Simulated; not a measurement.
Terminations of the (0001) surface of hcp Hf, measured from the surface 'a layer of Cr in place of the second plane'. Atoms come from or go to: Cr: bcc Cr, antiferromagnetic, Cu: fcc Cu, Fe: bcc Fe, ferromagnetic, Hf: hcp Hf, Ir: fcc Ir, Nb: bcc Nb, Ni: fcc Ni, ferromagnetic, Pd: fcc Pd, Si: silicon, Ta: bcc Ta, Ti: hcp Ti, Zn: hcp Zn. ΔE is the energy of forming the row's surface from that one (negative: more stable at these reservoirs); the vacuum level's shift is aligned on the shared bottom. No zero-point or thermal terms. These are constructed structures in small cells; real faces may alloy, dewet or reconstruct in larger ones, and not all known structures of the face are among them. Slabs of about 12 Å with all that they carry, Fermi-Dirac smearing of 0.1 eV. Bottom of the slabs: a bare face, its two planes held. Relaxed from the named starts with such symmetry as they have, on meshes of like density; energies extrapolated to zero smearing; no spin-orbit coupling, no U. Spin-polarised runs, if any, are marked in brackets, and their order is one that fits the cell; the starting surface with Cr also ran with spin, the others without. A dash marks a value that is undefined for that row (no clear gap, or no work function of a gapped slab) or was not read reliably on its mesh.

The numbers are results of PBE (plane waves to 420 eV, PAW), not measurements.

```tsv
surface	atoms added per 1x1	ΔE per 1x1 (eV)	shift of the vacuum level (eV)	work function (eV)
one row in 4 of the top plane missing	-1 Cr, +0.75 Hf	-0.81	-0.35	3.76
a pseudomorphic layer of Pd in the host's stacking	-1 Cr, +1 Hf, +1 Pd	-2.08	0.16	4.27
a layer of Ta in place of the second plane	-1 Cr, +1 Ta	?	0.06	4.16
a layer of Ni in place of the second plane (1 Hf–Hf bonds formed) [spin, 0.2 μB a cell]	-1 Cr, +1 Ni	-1.12	-0.02	4.10
a pseudomorphic layer of Ta in the host's stacking	-1 Cr, +1 Hf, +1 Ta	?	0.38	4.49
a pseudomorphic layer of Zn in the host's stacking	-1 Cr, +1 Hf, +1 Zn	?	-0.24	3.86
a layer of Nb in place of the second plane	-1 Cr, +1 Nb	?	0.02	4.13
a pseudomorphic layer of Si in the host's stacking	-1 Cr, +1 Hf, +1 Si	-0.99	1.04	5.15
a layer of Ir in place of the second plane (1 Hf–Hf bonds formed)	-1 Cr, +1 Ir	-1.82	-0.19	3.92
a layer of Fe in place of the second plane (1 Hf–Hf bonds formed) [spin, 0.6 μB a cell]	-1 Cr, +1 Fe	-0.77	-0.14	3.97
a layer of Ti in place of the second plane	-1 Cr, +1 Ti	-0.88	0.17	4.27
a pseudomorphic layer of Cu in the host's stacking	-1 Cr, +1 Cu, +1 Hf	-1.11	-0.47	3.63
```

Problem. What belongs in the gaps?

Solution. 
- a layer of Ta in place of the second plane, ΔE per 1x1 (eV): -0.48
- a pseudomorphic layer of Ta in the host's stacking, ΔE per 1x1 (eV): -0.16
- a pseudomorphic layer of Zn in the host's stacking, ΔE per 1x1 (eV): -1.30
- a layer of Nb in place of the second plane, ΔE per 1x1 (eV): -0.51
